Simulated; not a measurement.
## TaCo3, pressure series

Base system: TaCo$_{3}$ (space group R-3m, No. 166; a = 5.0929 Å, c = 18.5112 Å (hexagonal axes); non-magnetic).

Cell and atoms are relaxed at each pressure.

All numbers come from PBEsol (PAW; 420 eV plane waves; no spin-orbit coupling).

Notes on the quantities. enthalpy: H = E + PV relative to the base's energy.

```tsv
variant	enthalpy	shortest interatomic distance	density	c/a ratio
base	–	2.404 Å	12.86 g/cm³	3.635
pressure −2 GPa	-0.14 eV/atom	2.409 Å	12.76 g/cm³	3.634
pressure −1 GPa	-0.07 eV/atom	2.406 Å	12.81 g/cm³	3.634
pressure 0.3 GPa	+0.02 eV/atom	2.403 Å	12.87 g/cm³	3.635
pressure 0.7 GPa	+0.05 eV/atom	2.402 Å	12.89 g/cm³	3.635
pressure 1.5 GPa	+0.11 eV/atom	2.401 Å	12.93 g/cm³	3.635
pressure 3 GPa	+0.22 eV/atom	?	?	3.635
pressure 5 GPa	+0.36 eV/atom	2.391 Å	13.08 g/cm³	3.636
pressure 7.5 GPa	+0.53 eV/atom	2.386 Å	13.19 g/cm³	3.636
pressure 10 GPa	+0.71 eV/atom	2.380 Å	13.30 g/cm³	3.636
```

Problem. Complete the table.

Solution. 
- pressure 3 GPa, shortest interatomic distance: 2.396 Å
- pressure 3 GPa, density: 13.00 g/cm³

Load acts through the strain it causes; cell and atoms are relaxed under it. No phonon test of stability was made. No other phases were tried under pressure. Starting moments died away, wholly or in part, for the base; another magnetic solution may exist. All final runs are without spin polarisation.
